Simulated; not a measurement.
LiOsO3: element substitutions

The reference is LiOsO$_{3}$ (space group R3c, No. 161; a = 5.0296 Å, c = 13.2190 Å (hexagonal axes)).

Each row replaces one element on all its sites; cell and atoms are relaxed.

All numbers come from Kohn–Sham DFT with the PBEsol functional, run with PAW and 420 eV plane waves, no SOC.

```tsv
variant	shortest interatomic distance	density	space group
base	1.926 Å	8.43 g/cm³	R3c (No. 161)
Os → Pb	1.946 Å	7.33 g/cm³	R3c (No. 161)
Li → B	1.384 Å	9.06 g/cm³	R-3c (No. 167)
Li → Ba	1.993 Å	9.85 g/cm³	Pm-3m (No. 221)
```

A substituted structure can be a hypothetical phase: it was relaxed in the symmetry of its start and not tested for stability. Starting moments died away in a run here; a magnetic solution may still exist. No Hubbard U is applied, and the spin state is the run's own (LiOsO3 without spin polarisation; OsBO3 without spin polarisation; BaOsO3 without spin polarisation; LiPbO3 spin-polarised, with a total moment of 2.0 μB per 10-atom cell). Real LiOsO3 is a polar metal.
